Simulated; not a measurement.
An input (PBE, without spin-orbit coupling):

Input:
```yaml
crystal:
  lattice:
    - [-1.6765405357, 1.6765405357, 2.3568495004]
    - [1.6765405357, -1.6765405357, 2.3568495004]
    - [1.6765405357, 1.6765405357, -2.3568495004]
  atoms:
    - { symbol: Ce, position: [0, 0, 0] }
basis: { ecutwfc: 420, ecutrho_ratio: 4, xc_grid: 2, fft_grid_basis: typed }
kpoints: { mp_grid: { grid: [19, 19, 19] } }
hamiltonian:
  xc: pbe
  dispersion: none
  pseudopotentials: { kind: paw }
scf: { occupations: { method: fermi_dirac, width: 0.05 }, convergence: { dr2_threshold: 0.0000000001 } }
output: { forces: true, stress: true }
checkpoint: { write: state.ck, write_every: 1000 }
```

Task: Which symmetry and how many k-points will the program report, and about how many plane waves at Γ?

Result: Space group I4/mmm (ITA 139) with 16 operations, k-points 550 of 6859, and 531 plane waves at Γ.

Open 4f shells without U are poorly described, and the f state was not checked. Stability against distortions was not tested. Seeded moments were not kept for ↑↓ start, q = (0, 1/2, 1/2), 2 atoms. The final runs are not spin-polarised. The cell was made from Ce in the fcc (Cu type) structure (space group Fm-3m, No. 225) by this change: ↑↓ start, q = (0, 1/2, 1/2), 2 atoms.
